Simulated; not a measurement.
For PbS (model structure, started from the CdTe type, Fm-3m, No. 225, 6 atoms in the cell), PBEsol (PAW) gives:

equilibrium lattice constant a: 5.903 Å
bulk modulus: 60.2 GPa
cohesive energy: 3.91 eV/atom
band gap: 0.19 eV

### Question
What does r²SCAN (PAW) give for the same quantities?

### Answer

- lattice constant a: 5.975 Å (goes up by 1.2 %)
- bulk modulus: 58.0 GPa (shrinks by 3.7 %)
- cohesive energy: 3.55 eV/atom (decreases by 0.36 eV/atom)
- band gap: 0.69 eV (goes up by 0.50 eV)

Changes are worked out from the printed values.

Unless a cell is named, each level is at its own relaxed cell (PBEsol 25.71, r²SCAN 26.66 Å³/atom).

Levels without +SOC leave out spin–orbit coupling, which shifts energies and cells of such heavy elements.

Levels without +SOC have no spin–orbit coupling; where heavier elements are present it shifts gaps, mostly down, and can invert bands. Density-functional gaps are differences of (generalised) Kohn–Sham levels.

Caveats: the bulk modulus is −V dP/dV from two relaxed cells at ±2 % in volume (PBEsol, r²SCAN). The program's density-functional and Hartree–Fock values are scalar-relativistic unless marked +SOC, with PAW data made under PBE.

A model structure was made by putting elements into a prototype or built by hand; here it ended with the formula and space group of a phase in our tables.
